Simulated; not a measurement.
Model: MgO(100), 3x3 primitive surface cells, 3 layers, lowest layer fixed; cell 8.9 x 8.9 Å; about 4 Å thick over its heavy atoms, 18 atoms held. Method: PBE-D3(BJ) (plane waves to 420 eV, PAW). k mesh 1 x 1 x 1. The slab states were run without spin polarisation. A thicker slab, a larger cell or a denser mesh can move such energies by a tenth of an eV or more. No zero-point or entropy terms are included. Relaxed states are local minima reached from one prepared geometry each.

One SiCl4 a cell is brought to MgO(100). Relaxed result near the molecule:

```
atom     x (Å)   y (Å)   z (Å)
------  ------  ------  ------
Mg(0)    0.007  -0.008   5.241
Mg(18)   2.980  -0.008   5.242
Si(a0)   1.500   0.957   8.911
Cl(a1)   1.484   2.918   8.365
Cl(a2)   3.178   0.028   8.215
Cl(a3)  -0.162   0.001   8.212
Cl(a4)   1.501   0.841  10.946
```

### Question
What is the adsorption energy against the free SiCl4 and the slab before, and how much of it is dispersion?

### Answer
-0.64 eV (negative: bound); the D3 term gives -0.68 eV of it. Its closest contact to the surface is Cl(a3) to Mg(0) at 2.98 Å.
